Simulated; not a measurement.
Start from BaLiF3 in the cubic perovskite structure (space group Pm-3m, No. 221; a = 3.9585 Å; a cell from a computed database, its experimental status unchecked).

Levels (PAW): PBEsol (420 eV, no SOC); PBEsol+SOC (420 eV, noncollinear with spin-orbit coupling).

The geometry is relaxed with PBEsol.

| Quantity | Result |
|---|---|
| PBEsol lowest conduction level above the VBM at special points | Γ 6.62 eV; R 8.09 eV; X 8.12 eV; M 8.95 eV |
| PBEsol width of the top valence band | 0.49 eV |

With PBEsol+SOC at the same geometry, the hole mass (degenerate bands, along [100]) is 1.1, 2.8 mₑ (at Γ); the lowest conduction level above the VBM at special points becomes Γ 6.57 eV; R 8.01 eV; X 8.07 eV; M 8.90 eV (PBEsol: Γ 6.62 eV; R 8.09 eV; X 8.12 eV; M 8.95 eV); the width of the top valence band increases by 0.034 eV (0.49 eV → 0.53 eV). The threefold valence maximum splits by Δso ≈ 0.15 eV.

Single points use the geometry relaxed with PBEsol. The spin-orbit shifts are approximate. The levels and masses belong to the bands next to the band gap. Effective masses come from finite differences of ±0.01 Å⁻¹. No phonon test of stability was made. Many cubic perovskites are stable only at high temperature; tilts and polar distortions were not tested.
